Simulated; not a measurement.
```yaml
crystal:
  lattice:
    - [-0.06032, 5.38941, 5.23617]
    - [5.38995, -0.21416, 5.38988]
    - [5.23594, 5.38924, -0.06018]
  atoms:
    - { symbol: Zn, position: [0.01493, 0.00837, 0.00890] }
    - { symbol: Zn, position: [0.96974, 0.02872, 0.47006] }
    - { symbol: Zn, position: [0.97775, 0.46654, 0.03154] }
    - { symbol: Zn, position: [0.00057, 0.51149, 0.50104] }
    - { symbol: Zn, position: [0.43395, 0.10490, 0.93445] }
    - { symbol: Zn, position: [0.50852, 0.00841, 0.51537] }
    - { symbol: Zn, position: [0.53323, 0.48338, 0.03366] }
    - { symbol: Zn, position: [0.53111, 0.46647, 0.47824] }
    - { symbol: O, position: [0.11785, 0.13489, 0.11296] }
    - { symbol: Se, position: [0.11703, 0.13772, 0.61740] }
    - { symbol: Se, position: [0.13985, 0.62660, 0.11744] }
    - { symbol: Se, position: [0.13021, 0.63994, 0.63064] }
    - { symbol: Se, position: [0.62170, 0.10464, 0.12212] }
    - { symbol: O, position: [0.61249, 0.13493, 0.61833] }
    - { symbol: O, position: [0.67025, 0.51609, 0.17070] }
    - { symbol: Se, position: [0.61699, 0.62663, 0.64027] }
```

Levels used, each named beside its values: PBE (plane waves to 420 eV, PAW); PBE with spin-orbit coupling (plane waves to 420 eV, PAW). Geometries and values that name no level are of the first. Values not marked SOC have no spin–orbit coupling; PBE gaps are too small against experiment. Its k-point mesh 4×4×4, Fermi–Dirac width 0.01 eV.

Task: Give the composition and order of this alloy cell, and its volume, bond lengths and gap.

Result: A 16-atom cell of Zn(Se,O) started in the zinc blende structure, site fractions Se 0.625, O 0.375, short-range order -0.07 among the nearest mixed sites of the first mixed sublattice (0 is random, a negative value favours unlike neighbours), space group Cm at the end.
The volume per atom is 19.60 Å³, the Se–Zn bonds (within 1.22 times the sum of covalent radii) is 2.457 Å on average, from 2.365 to 2.547 (20) and the O–Zn bonds (within 1.22 times the sum of covalent radii) is 2.055 Å on average, from 1.923 to 2.215 (11). The check of the structure type is not passed: over a tenth of the atoms count other neighbours than the ideal type within 1.2 times their shortest bond (scaled by covalent radii), so no mixing enthalpy is given. The PBE gap over the mesh and listed points off it is 0.07 eV and the PBE+SOC gap over the mesh and listed points off it is 0.08 eV.
